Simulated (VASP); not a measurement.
# Pd: energy against volume

Pd (fcc, Fm-3m, 15.269 Å³/atom and stress up to 0.20 GPa in the relaxed cell, cube axes along x, y and z) under an equal strain ε along all three axes. PBE in VASP (plane waves, PAW), 480 eV, 20×20×20 Γ-centred mesh, Methfessel-Paxton smearing 0.10 eV.

Here V stands for volume and E for E less E0.

| volume (Å³/atom) | E less E0 (meV/atom) | pressure (GPa) |
|---|---|---|
| 14.371 | 32.77 | 12.34 |
| 14.592 | 18.20 | 8.90 |
| 14.816 | 8.07 | 5.75 |
| 15.041 | 2.09 | 2.86 |
| 15.269 | 0.00 | 0.20 |
| 15.499 | 1.53 | -2.23 |
| 15.732 | 6.45 | -4.45 |
| 15.967 | 14.52 | -6.47 |
| 16.204 | 25.52 | -8.32 |
| 16.685 | ? | ? |

Problem. Fit E against V with the third-order Birch-Murnaghan form, a cubic in V^(-2/3), and predict the withheld value at V = 16.685.

Solution. With u = V^(-2/3) - 0.163, the rows have u = 0.006177, 0.004465, 0.002773, 0.001115, -0.000523, -0.002134, -0.003726, -0.005293, -0.006834. Least squares gives E = 0.267 + 867.98·u + 690584·u² + 3350607·u³. Residuals (row less fit): 0.002, -0.008, 0.014, -0.008, -0.001, 0.003, 0.003, -0.003, 0.001; standard error 0.009 (degrees of freedom: 5). Its minimum lies at u = -0.000631, so V0 = (0.162369)^(-3/2) = 15.28. There d²E/du² = 1368000 and d³E/du³ = 2.010e7, so B0 = (4/9) × 15.28^(-7/3) × 1368000 × 0.160218 = 168 GPa (the last factor turns the table's units into GPa). At the withheld row, u = -0.009850, so E = 0.267 + 867.98 × (-0.009850) + 690584 × (-0.009850)² + 3350607 × (-0.009850)³ = 55.518 meV/atom. The calculation gives 55.53 meV/atom, 0.012 meV/atom above the prediction (0.0 % of the range of E in the table). The row lies outside the fitted rows, so this is an extrapolation. From the scatter of the fitted rows alone, a prediction at this place has a standard error of 0.035 meV/atom, so the miss is 0.3 times that.

In a metal these values are sensitive to mesh and smearing; energies are taken to zero smearing, stresses follow the free energy. The runs aren't spin-polarised. Other structures, which can take over under pressure, weren't tried. The same form fitted to the pressure column gives B0' = 5.6. Rows are the converged runs of the series near zero and its far end; series whose fitted rows scatter by over a few per cent of the range, as at a crossing or softening among them, aren't shown in this form.
